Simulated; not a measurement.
Amorphous hafnia (Hf18O36), 54 atoms at 8.68 g/cm³, one PBE-relaxed geometry, zone centre. Methods: PBE, scalar-relativistic without spin-orbit coupling; r2SCAN, scalar-relativistic without spin-orbit coupling; HSE06, scalar-relativistic without spin-orbit coupling. Plane waves to 420 eV (r2SCAN 500 eV); exact exchange is cut at the cell's faces. At PBE the levels at the filled edge of the gap are localised (band-tail or defect states), and the nearest spread-out levels lie 4.3 eV apart at the zone centre. All rungs ran without spin polarisation.

It comes from a melt-quench run on a machine-learned potential (CHGNet), relaxed afterwards by DFT. O atoms were pushed apart under 1.9 Å during the dynamics, to hinder bonds among them. The hot cell started wider than the set density and was brought back towards it in steps. It is the lowest in DFT energy of 2 quenches. It is a model cell: composition and starting density were chosen by hand, and all elements were melted together. No dispersion term was used. A short ab initio anneal came between quench and relaxation. Its density started from a set value of 8.64 and ended at 8.68 g/cm³. The simulated quench (nominally 480 K/ps over its main leg) is rapid and tends to freeze in more defects than a deposited or slowly cooled glass has. One small periodic cell is one sample of the glass; other quenches scatter about these values. Volume and shape were free in the relaxation. On a 2×2×2 Γ-centred mesh force components of up to 0.15 eV/Å stay, since the relaxation ran on the zone centre alone.

The relaxation ran on the zone centre alone. At PBE the level gap is 3.73 eV on a 2×2×2 Γ-centred mesh, and the spacing at the zone centre alone 3.73 eV.

**Question.** What zone-centre spacing does r2SCAN give, roughly?

**Answer.** 4.20 eV (+0.47 eV against PBE).

**Question.** What zone-centre spacing does HSE06 give, roughly?

**Answer.** 5.28 eV (+1.55 eV against PBE).

The highest filled and the lowest empty state spread over these numbers of atoms (participation numbers): PBE: 5.1 and 22.2; r2SCAN: 4.9 and 21.2; HSE06: 4.7 and 22.3.
